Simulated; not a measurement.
Relaxation of the outer planes of the (100) surface of NiAl in its 1x1 cell (cut with top plane Al, bottom plane Al), outermost plane spacing 1.45 Å in the ideal cut (one of several cuts of this face), with 1 Al a cell over the bulk's ratio.

The numbers are results of PBE (plane waves to 420 eV, PAW), not measurements.

Slab: 9 atoms, Al5Ni4, 11.6 Å thick at the start; k 13x13x1, smearing 0.1 eV, dipole-corrected; all atoms relaxed; symmetry of the start imposed; no spin (magnetic order not tried), no spin-orbit, no U.

```csv
plane,atoms,bulk spacing to the next (Å),relaxed spacing (Å),change (%),rumpling (Å)
1,Al,1.446,1.358,-6.1,0.00
2,Ni,1.446,1.500,3.7,0.00
```
